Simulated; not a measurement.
Subject: the surface energy of the Rh(111) slab, the mean of its two faces. Reaction: 5 Rh (fcc) → cell A.

A: a slab of Rh (fcc, Fm-3m) cut along (111), 5 atoms, hexagonal cell of 2.71 Å (6.4 Å²), symmetry P-3m1, 8.8 Å thick under 16 Å of vacuum, in-plane vectors held at the crystal's; planes from bottom to top: Rh × 5; all atoms within 0.5 Å of the crystal's sites, so no reconstruction; spin state with PBE: run without spin.

Setting: static, neutral cells (PAW) whose structures rest at the PBE level. The program runs with its default PAW set. Other levels take these structures. The lattices are those relaxed with PBE, so at other levels the solids can be strained, which adds to the spread. A dispersion term (D3(BJ), or D4 for r2SCAN) was computed beside these levels and is taken off wherever the name lacks it.

Measured surface energy, not of this face alone: 2.70 J/m² (liquid surface tension extrapolated to 0 K by a phenomenological method; average over faces; as tabulated in Patra and co-workers, 2017, arXiv:1702.08515). It is no value for one ideal face, so it sets the scale and ranks no level.

Problem. What do the levels (PBE, LDA, PBEsol, RPBE, r2SCAN) give beside the measured value?

Solution. 
| Method | computed (J/m²) | computed less measured |
|---|---|---|
| PBE | 2.05 | -0.65 |
| LDA | 2.63 | -0.07 |
| PBEsol | 2.45 | -0.25 |
| RPBE | 1.80 | -0.90 |
| r2SCAN | 2.27 | -0.43 |

The levels span 0.83 J/m², from RPBE (1.80) to LDA (2.63).
